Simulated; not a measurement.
We consider antifluorite K₂O, described by PBE (PAW).

Settings: plane-wave cutoff 520 eV, 10×10×10 k mesh, Fermi–Dirac smearing 0.01 eV, scalar-relativistic PAW data made under PBE.

Pressure at four volumes; x = ln(V/22.655 Å³). One pressure is withheld.

```
V (Å³/atom)        x  P (GPa)
-----------  -------  -------
21.295       -0.0619    1.917
22.655        0.0000    0.000
23.561        0.0392   -0.970
24.014        0.0583        ?
```

Pass a parabola P(x) through the three rows shown, estimate the bulk modulus and its pressure derivative near zero pressure, and predict the withheld pressure.

Slopes between the rows: (0.000 − (1.917))/(0.0000 − (-0.0619)) = -30.97 and (-0.970 − (0.000))/(0.0392 − (0.0000)) = -24.74 GPa. Their difference over the span 0.1011 is c = 6.23/0.1011 = 61.6 GPa, so P(x) = 1.917 + (-30.97)(x − (-0.0619)) + 61.6 (x − (-0.0619))(x − (0.0000)). At the middle row B = −dP/dx = −[-30.97 + 61.6 × 0.0619] = 27.2 GPa, and B′ = dB/dP = 2c/B = 4.5. At x = 0.0583 the parabola gives -1.374 GPa; the run gives -1.382 GPa. The Birch–Murnaghan fit to the energies at all volumes has B0 = 27.0 GPa and B′ = 4.4.
